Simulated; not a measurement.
Consider the following.

A slab with vacuum along the third vector:

```xyz
32
Lattice="6.6994 0.0000 0.0000 -2.2331 8.3556 0.0000 0.0000 0.0000 27.0000" Properties=species:S:1:pos:R:3 pbc="T T T"
Si     1.8251     6.3154     8.1156
Si     0.0276     4.8652     8.6456
Si     4.1769     5.0130     8.7522
Si     3.3237     2.9084     9.3040
Si     0.9717     2.8407     9.4569
Si    -0.0061     0.6974     9.1692
Si     4.5702     1.1208    10.1715
Si     1.1382     7.4131    10.1731
Si    -1.1320     7.7982    10.8731
Si     4.4448     5.7136    11.0165
Si     2.2117     5.9905    11.7344
Si     1.1146     3.8899    11.6568
Si    -1.1256     4.1738    12.4031
Si     4.4703     2.0799    12.3739
Si     2.2384     2.3721    13.0844
Si     1.1149     0.2858    13.1095
Si     5.5845     0.6095    13.8905
Si     2.2278     6.8787    13.9156
Si    -0.0041     7.1709    14.6261
Si    -1.1075     5.0770    14.5969
Si     3.3517     5.3609    15.3432
Si     2.2546     3.2603    15.2656
Si     0.0214     3.5372    15.9835
Si     5.5982     1.4526    16.1269
Si     3.3280     1.8377    16.8269
Si    -0.1039     8.1300    16.8285
Si     0.0061     0.1978    17.8308
Si     3.4945     6.4101    17.5431
Si     1.1426     6.3424    17.6960
Si     0.2893     4.2378    18.2478
Si     4.4386     4.3856    18.3544
Si     2.6412     2.9354    18.8844
```

Slab: 32 atoms, 11.0 Å thick at the start; k 4x3x1, smearing 0.025 eV, dipole-corrected; all atoms relaxed; held to the start's symmetry, so lower structures may exist; no spin (no spin-polarised run to compare, though such a face may carry moments), no spin-orbit, no U. Its gap by band count is narrow, 0.09 eV on this mesh, and the smearing reaches across it.

Problem. What is the computed surface energy (mean of both faces) (PBE run with an electronic-structure code)?

Solution. 1.51 J/m²

Problem. Give the ionisation potential (bulk valence edge below the top vacuum level) at the level PBE.

Solution. 4.65 eV
